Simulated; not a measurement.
AlB2 (P6/mmm), the program with PBEsol, DFPT electron-phonon coupling, linearised Boltzmann equation. Phonon-limited resistivity 3.81 μΩ·cm at 300 K along y (a = (3.00, 0.00, 0.00) Å; b = (-1.50, 2.60, 0.00) Å; c = (0.00, 0.00, 3.27) Å), 6.17 μΩ·cm at 400 K, current-weighted mean free path 31 nm, Drude plasma energy 8.38 eV.

Problem. What temperature coefficient of resistance follows, and how does it compare with 1/T?

Solution. (ρ₄₀₀ − ρ₃₀₀)/(100 K × ρ₃₀₀) = 6.19×10⁻³ K⁻¹, against 1/T = 3.33×10⁻³ K⁻¹ for a resistivity proportional to T. It lies higher because phonons are still being populated at 300 K; impurities would add a constant and lower it.

Problem. Estimate the resistivity of a 80 nm square wire with diffuse walls from ρ ≈ ρ₀(1 + 3ℓ/4d).

Solution. 1 + 0.75 × 31/80 = 1.29, so ρ ≈ 4.92 μΩ·cm and a line 1 μm long has 7.68 Ω. The formula is the free-electron limit for d well above ℓ; grain boundaries add to it.

Problem. What Drude relaxation time do resistivity and plasma energy imply?

Solution. ω_p = 1.27e16 s⁻¹, so τ = 1/(ε₀ ω_p² ρ) = 18.3 fs, a damping ħ/τ of 36.0 meV.

A metal at this level (no band gap). Only scattering by harmonic phonons is included (no impurities, grain boundaries, electron-electron scattering or thermal expansion). Spin-orbit coupling is left out. Halving the electron mesh (32x32x28) moves the resistivity by up to 1 % at 300 K, the mean free path by up to 1 %. Smearing 0.20 eV; phonons on a 5x5x4 q mesh, which this run doesn't test.

Computed structure with no diffraction record at hand here (it may be known, metastable or hypothetical): AlB2 (P6/mmm).
